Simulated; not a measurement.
The reference is Cu3N (space group Pm-3m, No. 221).

```xyz
4
Lattice="3.8269 0.0000 0.0000 0.0000 3.8269 0.0000 0.0000 0.0000 3.8269" Properties=species:S:1:pos:R:3 pbc="T T T"
Cu     1.9134     0.0000     0.0000
Cu     0.0000     1.9134     0.0000
Cu     0.0000     0.0000     1.9134
N      0.0000     0.0000     0.0000
```

Cartesian axes are those of the cell as printed.

Calculations: Kohn–Sham DFT with the PBE functional, run with PAW and 420 eV plane waves, scalar-relativistic without spin-orbit coupling.

Base values:

| Quantity | Result |
|---|---|
| Valley order | M along ⟨110⟩ 0.22 eV; Γ 0.97 eV; X along ⟨100⟩ 1.52 eV |

Now apply this change: biaxial strain +0.50 %, plane normal [111], relaxed out of plane (Cartesian); in-plane vectors clamped, the third vector and the atoms free.

Q: What does the calculation give for the valley order and in-plane stress after the change?

A: The valley order (the lowest conduction-band minima on the path, energy above the VBM, named in the base's zone) goes from M along ⟨110⟩ 0.22 eV; Γ 0.97 eV; X along ⟨100⟩ 1.52 eV to M along [110] 0.19 eV; Γ 0.92 eV; X along [100] 1.47 eV; the mean in-plane stress (compression positive) is -0.5 GPa.

The levels and masses belong to the bands next to the band gap. Whether these cells are dynamically stable was not tested. The final runs are not spin-polarised.
